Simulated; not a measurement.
Take Pt in the fcc (Cu type) structure (space group Fm-3m, No. 225; a = 3.940 Å) as the base.

The other end (x = 1) is Ir in the fcc (Cu type) structure (space group Fm-3m, No. 225): 14.20 Å³/atom, gap zero.

All numbers come from r2SCAN/PAW, no spin-orbit coupling.

Base values:

| Quantity | Result |
|---|---|
| Volume per atom | 15.29 Å³ |

One thing is altered: a fraction x = 0.5 of the Pt sites is given to Ir, ordered in a cell of 4 atoms (starting symmetry Pmmn) and fully relaxed.

Starting cell:

```xyz
4
Lattice="0.0000 -1.9465 -1.9465 -3.8929 0.0000 0.0000 0.0000 3.8929 -3.8929" Properties=species:S:1:pos:R:3 pbc="T T T"
Ir     0.0000     0.0000     0.0000
Ir    -1.9465     1.9465    -3.8929
Pt     0.0000     1.9465    -1.9465
Pt    -1.9465     0.0000    -1.9465
```

Task: Predict the new mixing energy and volume per atom.

Result: The mixing energy is +0.05 eV/atom (to 0.01 eV only: unlike meshes or grids); the volume per atom decreases by 0.555 Å³, from 15.29 Å³ to 14.74 Å³.

Each cell is one ordered arrangement of few atoms, which overstates ordering effects compared with a random alloy. Whether these cells are dynamically stable was not tested. The final runs are not spin-polarised.
